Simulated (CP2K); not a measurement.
Band structure of NaYS2 (R-3m, 4 atoms in the cell).

```yaml
crystal:
  lattice:
    - [6.98853, 0.00000, 0.00000]
    - [5.85777, 3.81132, 0.00000]
    - [5.85777, 1.73792, 3.39202]
  atoms:
    - { symbol: Na, position: [0.00000, 0.00000, 0.00000] }
    - { symbol: Y, position: [0.50000, 0.50000, 0.50000] }
    - { symbol: S, position: [0.24292, 0.24292, 0.24292] }
    - { symbol: S, position: [0.75708, 0.75708, 0.75708] }
```

Computed with LDA (Pade form), GPW, DZVP-MOLOPT-SR-GTH basis, GTH-PADE potentials (GTH_POTENTIALS) (CP2K).

Settings: CUTOFF = 950 Ry; REL_CUTOFF = 40 Ry; KPOINTS/SCHEME = MONKHORST-PACK 7 7 7; XC_FUNCTIONAL = PADE; Na/BASIS_SET = DZVP-MOLOPT-SR-GTH; Na/POTENTIAL = GTH-PADE-q9; Y/BASIS_SET = DZVP-MOLOPT-SR-GTH; Y/POTENTIAL = GTH-PADE-q11; S/BASIS_SET = DZVP-MOLOPT-SR-GTH; S/POTENTIAL = GTH-PADE-q6; METHOD = GPW; EPS_DEFAULT = 1e-10; EXTRAPOLATION = USE_GUESS; NGRIDS = 5.

The starting cell comes from a database of computed structures (which also holds hypothetical and non-ambient phases and stackings), without a prior relaxation at this level. Values carry the incompleteness of an atom-centred basis.

Question: Predict the gap along the standard path and the places of the band edges.

Answer: The gap along the path is 2.19 eV, from Γ to F; the smallest direct gap on it is 3.02 eV. Another conduction valley lies within 0.1 eV, so the order of the valleys is not sure.

Levels in eV from the top of the valence band on the SCF mesh, bands 13 to 17:
| point | 13 | 14 | 15 | 16 | 17 |
|---|---|---|---|---|---|
| Γ | -1.62 | -0.12 | 0.00 | 0.00 | 3.40 |
| L | -1.89 | -1.56 | -1.11 | -0.69 | 2.63 |
| Z | -1.57 | -1.57 | -0.10 | -0.10 | 3.41 |
| F | -1.45 | -1.24 | -0.86 | -0.84 | 2.19 |
| P1 | -1.47 | -1.32 | -0.90 | -0.80 | 2.28 |
| P | -1.47 | -1.32 | -0.90 | -0.80 | 2.28 |

Higher empty bands are left out: an atom-centred basis made for the valence describes them poorly.
